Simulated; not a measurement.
The parent structure is Mg₂Sn (space group Fm-3m, No. 225; relaxed with 0.1 eV smearing).

```
Mg2Sn
1.0
    0.00000     3.40879     3.40879
    3.40879     0.00000     3.40879
    3.40879     3.40879     0.00000
Mg Sn
2 1
Direct
  0.25000   0.25000   0.25000
  0.75000   0.75000   0.75000
  0.00000   0.00000   0.00000
```

Cartesian axes are those of the cell as printed.

Computed with PBE (PAW; 420 eV plane waves; no SOC).

Strains are applied to the cell and any free atomic positions relax; under biaxial strain the out-of-plane vector relaxes too.

One change was made to it. Results:

| quantity | base | after |
|---|---|---|
| shortest interatomic distance | 2.952 Å | 2.921 Å |
| energy relative to the base (free energy F) | 0 meV/atom | +8.5 meV/atom |

Q: Which of these changes matches the shifts?
A. biaxial strain −1.50 %, plane normal [001], relaxed out of plane
B. biaxial strain +2.00 %, plane normal [001], relaxed out of plane
C. biaxial strain −1.00 %, plane normal [001], relaxed out of plane
D. biaxial strain −2.50 %, plane normal [001], relaxed out of plane

A: D, biaxial strain −2.50 %, plane normal [001], relaxed out of plane. For comparison, the energy relative to the base in the other runs: biaxial strain −1.00 %, plane normal [001], relaxed out of plane gives +1.3 meV/atom; biaxial strain +2.00 %, plane normal [001], relaxed out of plane gives +4.8 meV/atom; biaxial strain −1.50 %, plane normal [001], relaxed out of plane gives +3.0 meV/atom.

Whether these cells are dynamically stable was not tested.
